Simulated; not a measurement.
## How far PBE and PBEsol part for MgAl2O4, biaxial strain −4.94 %, plane normal [001], relaxed out of plane

The parent structure is MgAl2O4 in the spinel structure (space group Fd-3m, No. 227; a = 8.1687 Å). Axes: x, y, z lie along the cube axes.

(Cell as relaxed with PBE.)

Levels (PAW): PBE (420 eV, spin-orbit coupling left out); PBEsol (420 eV, no spin-orbit coupling).

Each level relaxes its own structure.

```tsv
base	PBE	PBEsol
volume per atom	9.73 Å³	9.51 Å³
lattice parameter a	8.169 Å	8.106 Å
band gap	5.12 eV	5.21 eV
```

It is then changed as follows: biaxial strain −4.94 %, plane normal [001], relaxed out of plane (Cartesian); in-plane vectors clamped, the third vector and the atoms free.

```tsv
quantity	PBE	PBEsol
out-of-plane strain	+5.40 %	…
smallest direct gap	5.50 eV	…
energy relative to the base (free energy F)	+40 meV/atom	…
electron mass	0.36 mₑ out of plane, 0.39 mₑ in plane (at Γ)	…
```

**Question.** Predict the PBEsol column.

**Answer.** 
- out-of-plane strain, PBEsol: +5.44 %
- smallest direct gap, PBEsol: 5.57 eV
- energy relative to the base (free energy F), PBEsol: +40 meV/atom
- electron mass, PBEsol: 0.36 mₑ out of plane, 0.40 mₑ in plane (at Γ)

PBE's out-of-plane strain lies 0.035 % below PBEsol's; PBE's smallest direct gap lies 0.07 eV below PBEsol's; the two agree on the energy relative to the base. Neither level is exact; PBEsol is the comparison here, not a measurement.

Masses are band curvatures over ±0.01 Å⁻¹ around the edge. No phonon test of stability was made.
